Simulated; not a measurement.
A structure of (Zr,Si)O2 alloy cell Zr13O32Si3 (polar orthorhombic (Pca2_1) start) off equilibrium:

```
CELL_PARAMETERS angstrom
      5.26831     0.01144    -0.02587
      0.02191    10.01900    -0.08629
     -0.04981    -0.08677    10.26586
ATOMIC_POSITIONS crystal
  Zr 0.53798 0.39428 0.14074
  Zr 0.52475 0.35429 0.64673
  Zr 0.52482 0.85970 0.11498
  Zr 0.53515 0.84717 0.60556
  Zr 0.97028 0.36514 0.39955
  Zr 0.97056 0.37761 0.89021
  Zr 0.97342 0.85266 0.35191
  Si 0.95272 0.90030 0.91405
  Zr 0.46687 0.12696 0.38339
  Zr 0.48988 0.12399 0.89157
  Si 0.43657 0.60225 0.41025
  Zr 0.44284 0.65483 0.86502
  Zr 0.04166 0.15305 0.13571
  Zr 0.02165 0.10686 0.64481
  Si 0.08163 0.61843 0.16582
  Zr 0.01655 0.63507 0.62210
  O  0.89138 0.49598 0.08797
  O  0.85654 0.45215 0.57404
  O  0.86252 0.99105 0.04673
  O  0.88193 0.93692 0.54739
  O  0.62014 0.48923 0.32663
  O  0.61497 0.46361 0.83080
  O  0.63140 0.95514 0.30192
  O  0.69582 0.96738 0.80037
  O  0.13030 0.03268 0.30611
  O  0.14280 0.01541 0.83009
  O  0.15202 0.54267 0.31584
  O  0.12810 0.53351 0.79742
  O  0.37849 0.04797 0.07216
  O  0.36440 0.02426 0.56177
  O  0.34423 0.56602 0.07082
  O  0.35669 0.51607 0.54468
  O  0.27740 0.27793 0.26917
  O  0.27302 0.25072 0.76816
  O  0.27819 0.75528 0.22878
  O  0.25449 0.76750 0.72372
  O  0.24214 0.28838 0.01781
  O  0.21727 0.25373 0.51827
  O  0.20235 0.80444 0.97117
  O  0.23933 0.73997 0.47361
  O  0.73557 0.25404 0.01910
  O  0.72650 0.21608 0.51829
  O  0.72094 0.77765 0.95427
  O  0.69553 0.70545 0.45969
  O  0.76768 0.24294 0.26819
  O  0.78093 0.23235 0.76809
  O  0.83645 0.72961 0.19777
  O  0.71313 0.70129 0.71877
```

Level of theory: PBE (plane waves to 420 eV, PAW). Spin–orbit coupling is left out. Its k-point mesh 4×2×2, Fermi–Dirac width 0.01 eV.

### Question
What forces act on the atoms (eV/Å, in the order given), and what is the pressure?

### Answer
| atom | Fx | Fy | Fz |
|---|---|---|---|
| Zr1 | -0.077 | -0.028 | 0.126 |
| Zr2 | -0.039 | -0.074 | 0.124 |
| Zr3 | -0.085 | 0.008 | 0.260 |
| Zr4 | -0.080 | 0.026 | -0.034 |
| Zr5 | 0.021 | -0.277 | 0.195 |
| Zr6 | -0.003 | 0.132 | -0.217 |
| Zr7 | 0.013 | 0.214 | 0.007 |
| Si8 | -0.123 | 0.238 | -0.191 |
| Zr9 | -0.110 | -0.021 | -0.023 |
| Zr10 | -0.014 | 0.096 | 0.020 |
| Si11 | 0.147 | 0.178 | -0.031 |
| Zr12 | -0.072 | -0.056 | -0.264 |
| Zr13 | 0.081 | 0.107 | 0.210 |
| Zr14 | -0.041 | -0.072 | 0.080 |
| Si15 | 0.089 | 0.101 | -0.103 |
| Zr16 | -0.131 | -0.110 | 0.288 |
| O17 | -0.219 | -0.057 | 0.108 |
| O18 | 0.034 | 0.228 | -0.136 |
| O19 | 0.055 | 0.053 | -0.087 |
| O20 | -0.117 | -0.090 | -0.001 |
| O21 | 0.051 | -0.039 | -0.088 |
| O22 | 0.119 | 0.103 | -0.024 |
| O23 | 0.087 | -0.051 | -0.084 |
| O24 | -0.146 | 0.038 | 0.012 |
| O25 | -0.007 | -0.139 | -0.050 |
| O26 | 0.227 | 0.105 | -0.005 |
| O27 | -0.150 | -0.225 | -0.106 |
| O28 | 0.032 | -0.057 | -0.055 |
| O29 | -0.049 | -0.115 | -0.206 |
| O30 | 0.031 | -0.255 | 0.061 |
| O31 | 0.052 | -0.035 | -0.072 |
| O32 | -0.022 | -0.166 | -0.004 |
| O33 | 0.011 | 0.016 | -0.091 |
| O34 | 0.229 | -0.108 | 0.009 |
| O35 | 0.062 | 0.086 | 0.104 |
| O36 | 0.078 | -0.158 | -0.030 |
| O37 | -0.169 | -0.055 | 0.047 |
| O38 | -0.003 | 0.072 | -0.061 |
| O39 | 0.182 | -0.048 | 0.054 |
| O40 | -0.053 | 0.045 | 0.022 |
| O41 | 0.094 | 0.000 | -0.019 |
| O42 | -0.179 | 0.052 | -0.027 |
| O43 | -0.247 | -0.010 | 0.184 |
| O44 | 0.037 | 0.095 | 0.113 |
| O45 | 0.211 | 0.147 | 0.017 |
| O46 | 0.076 | 0.005 | -0.010 |
| O47 | -0.094 | 0.082 | 0.099 |
| O48 | 0.211 | 0.021 | -0.125 |

Pressure: -3.72 GPa.
